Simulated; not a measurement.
Start from BN in the zinc blende structure (space group F-43m, No. 216).

```yaml
crystal:
  lattice:
    - [0.00000, 1.81234, 1.81234]
    - [1.81234, 0.00000, 1.81234]
    - [1.81234, 1.81234, 0.00000]
  atoms:
    - { symbol: B, position: [0.00000, 0.00000, 0.00000] }
    - { symbol: N, position: [0.25000, 0.25000, 0.25000] }
```

Cartesian axes are those of the cell as printed.

Computed with PBE/PAW, spin-orbit coupling left out.

Base values:

| Item | Result |
|---|---|
| Volume per atom | 5.95 Å³ |
| Valence-band top at Γ | 0.00, 0.00, 0.00 eV |
| Pressure | 0.00 GPa |

Now apply this change: biaxial strain −1.25 %, plane normal [111], relaxed out of plane (Cartesian); in-plane vectors clamped, the third vector and the atoms free.

Q: Predict the new volume per atom.

A: The volume per atom decreases by 0.136 Å³ (5.95 Å³ → 5.82 Å³).

Q: What does the calculation give for the energy relative to the base after the change?

A: The energy rises by 6.1 meV/atom.

Q: How does this affect the valence-band top at Γ?

A: The valence-band top at Γ (three highest levels, from the VBM) changes from 0.00, 0.00, 0.00 eV to 0.00, 0.00, -0.09 eV.

Q: What happens to the pressure?

A: The pressure (mean of the normal stresses, compression positive) goes from zero to 9.06 GPa.

The levels and masses belong to the bands next to the band gap. No phonon test of stability was made.
